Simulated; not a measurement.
Consider CdI2 in the CdI2 type structure (space group P-3m1, No. 164; a = 4.242 Å, c = 6.822 Å; layered, stacked along the Cartesian z axis). Axes: x lies along a and z along c of the hexagonal cell.

Calculations: PBE-D3(BJ), no SOC.

Base values:

```
Quantity                Value
-------------------  --------
Band gap              2.30 eV
Smallest direct gap   2.57 eV
Pressure             0.00 GPa
```

The change: the cell is stretched by 3.00 % along x with no lateral relaxation, atoms relaxed at fixed cell.

Problem. Estimate the effect on the energy relative to the base, band gap, smallest direct gap and pressure.

Solution. The energy goes up by 3.8 meV/atom; the band gap shrinks by 0.02 eV to 2.28 eV; the smallest direct gap drops by 0.16 eV (2.57 eV → 2.41 eV); the pressure (mean of the normal stresses, compression positive) goes from zero to -0.60 GPa.

With I present, leaving out spin-orbit coupling can change the band edges. The cells carry an imposed strain or load. Whether these cells are dynamically stable was not tested.
